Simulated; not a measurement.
Surface energy of the (10-10) surface of wurtzite CdS in its 1x1 cell (cut with top plane Cd + S, bottom plane Cd + S), outermost plane spacing 1.21 Å in the ideal cut, worked from total energies, which count from the potentials' own zero.

Level of theory: PBEsol, at the PBE geometry (plane waves to 420 eV, PAW).

Set-up: 16 atoms, Cd8S8, 12.1 Å thick at the start; mesh 6x4x1; 0.025 eV smearing; dipole correction on; single point; on the structure that PBE left under its start's symmetry; no spin, no spin-orbit, no U.

```tsv
quantity	value
slab, Cd8S8	-72560.2503 eV
bulk cell, Cd2S2, on the slab's in-plane mesh	-18140.4020 eV
area of one face	28.657 Å²
```

Q: What surface energy follows, as the mean over the slab's two faces?

A: the slab holds N = 4 bulk cells, so E(slab) − N·E(bulk) = 1.358 eV. Divided by 2A = 57.31 Å² this is 23.7 meV/Å², and with 1 eV/Å² = 16.02 J/m², γ = 0.38 J/m².
